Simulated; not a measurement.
# Ag: alloy series

The reference is Ag in the fcc (Cu type) structure (space group Fm-3m, No. 225).

```yaml
crystal:
  lattice:
    - [0.00000, 2.07429, 2.07429]
    - [2.07429, 0.00000, 2.07429]
    - [2.07429, 2.07429, 0.00000]
  atoms:
    - { symbol: Ag, position: [0.00000, 0.00000, 0.00000] }
```

The other end (x = 1) is Cu in the fcc (Cu type) structure (space group Fm-3m, No. 225): 11.96 Å³/atom, gap zero.

Cu replaces a fraction x of Ag; each row is one arrangement (x, atoms in the cell, starting space group or random), fully relaxed.

All numbers come from DFT with PBE, PAW potentials and a 420 eV plane-wave cutoff, without spin-orbit coupling.

| Cu fraction x | volume per atom (Å³/atom) |
|---|---|
| 0 | 17.850 |
| 0.25 (Cmmm, 4 atoms) | ? |
| 0.75 (Pmmm, 4 atoms) | 13.499 |
| 0.75 (P4/mmm, 4 atoms) | 13.481 |
| 1 | 11.955 |

Q: Fit V(x) = (1 − x) V(0) + x V(1) − b x(1 − x) with the ends held (b = 0 is Vegard's rule) to the rows shown and predict the withheld row.

A: Least squares on the printed values gives b = -0.33 Å³/atom, against 16.376 Å³/atom from the straight line alone (largest residual 0.009 Å³/atom); this predicts 16.438 Å³/atom, and the run gives 16.492 Å³/atom, 0.054 higher.

Each cell is one ordered arrangement of few atoms, which overstates ordering effects compared with a random alloy. Stability against distortions was not tested. All final runs are without spin polarisation.
